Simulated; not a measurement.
ZnS in the zinc blende type, held in plane at the (110) lattices named and relaxed along the normal at PBE; tensile side. Left out are strains over 5 %, unequal in-plane strains and gaps under 0.1 eV.

Method: PBE (plane waves to 420 eV, PAW). Scalar-relativistic, without spin–orbit coupling; PBE gaps are too small against experiment.

```
in-plane lattice of  in-plane strain (%)  PBE gap (eV)
-------------------  -------------------  ------------
Si                                0.5200          1.96
GaP                                1.160          1.89
AlP                                1.190          1.88
Si +1 %                            1.520          1.85
Si +2 %                            2.530      withheld
Si +3 %                            3.530          1.60
BeTe                               4.050          1.53
MgS                                4.680          1.45
```

Task: Fit y = a + b x to the rows shown by least squares, with x the second column and y the third, and predict the withheld row.

Result: The fit gives a = 2.030 and b = -0.123, with a root-mean-square miss of 0.005 on the rows shown. At x = 2.530 it predicts 1.72; the run gives 1.73, a miss of -0.01.
